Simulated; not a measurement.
Consider a 32-atom cell of (Zn,Cd)Se started in the zinc blende structure, site fractions Zn 0.250, Cd 0.750, short-range order -0.06 in the first shell of the mixed sites (0 is random, a negative value favours unlike neighbours), space group P1 at the end. Its start:

```
CELL_PARAMETERS angstrom
     -6.09493     6.09371     6.09369
      6.09345    -6.09396     6.09246
      6.09440     6.09344    -6.09394
ATOMIC_POSITIONS crystal
  Cd 0.99597 0.24897 0.74239
  Cd 0.00416 0.49434 0.49808
  Cd 0.99933 0.75122 0.25311
  Cd 0.25616 0.00127 0.75007
  Cd 0.99192 0.00418 0.00508
  Zn 0.24769 0.25259 0.50003
  Cd 0.24884 0.49878 0.25514
  Zn 0.50223 0.75160 0.75420
  Cd 0.25666 0.75395 0.00027
  Cd 0.50075 0.00092 0.50175
  Cd 0.49825 0.24616 0.24717
  Cd 0.74125 0.49590 0.75009
  Cd 0.50435 0.50097 0.99536
  Cd 0.74635 0.75133 0.49748
  Zn 0.75283 0.00266 0.24581
  Zn 0.74767 0.24334 0.99992
  Se 0.25117 0.49822 0.00123
  Se 0.26332 0.74861 0.74680
  Se 0.25154 0.01637 0.49981
  Se 0.51530 0.25235 0.00103
  Se 0.25063 0.24855 0.26412
  Se 0.48429 0.50066 0.73568
  Se 0.49873 0.75137 0.51623
  Se 0.73535 0.99791 0.99890
  Se 0.51849 0.00163 0.25418
  Se 0.74968 0.24910 0.76525
  Se 0.75268 0.50009 0.50075
  Se 0.00064 0.75088 0.99932
  Se 0.74852 0.76515 0.24826
  Se 0.00300 0.00094 0.75353
  Se 0.99865 0.23478 0.48441
  Se 0.98363 0.48520 0.23456
```

The mixing enthalpy is taken against the end members in the zinc blende type (which need not be the stable form of CdSe), relaxed in the same cell and mesh.

These are PBE (plane waves to 420 eV, PAW) values and carry that method's errors. No spin–orbit coupling; PBE gaps are too small against experiment. Its k-point mesh 3×3×3, Fermi–Dirac width 0.01 eV.

| end member | weight | volume per atom (Å³) | PBE gap (eV) |
|---|---|---|---|
| ZnSe | 0.250 | 23.56 | 1.15 |
| CdSe | 0.750 | 29.73 | 0.49 |

### Question
Predict the alloy's volume, bond lengths, mixing enthalpy and gap.

### Answer
```
Property                                                                                               Result
----------------------------------------------------------  -------------------------------------------------
volume per atom                                                                                      28.05 Å³
Cd–Se bonds                                                      2.675 Å on average, from 2.660 to 2.695 (48)
Se–Zn bonds                                                      2.509 Å on average, from 2.485 to 2.541 (16)
mixing enthalpy per site of the mixed sublattice                                                       16 meV
departure of the mean lattice parameter from Vegard's line  under 0.15 %, inside the noise of the relaxations
PBE gap over the mesh and listed points off it                                                        0.59 eV
gap bowing from this cell (PBE)                                                                        0.4 eV
```
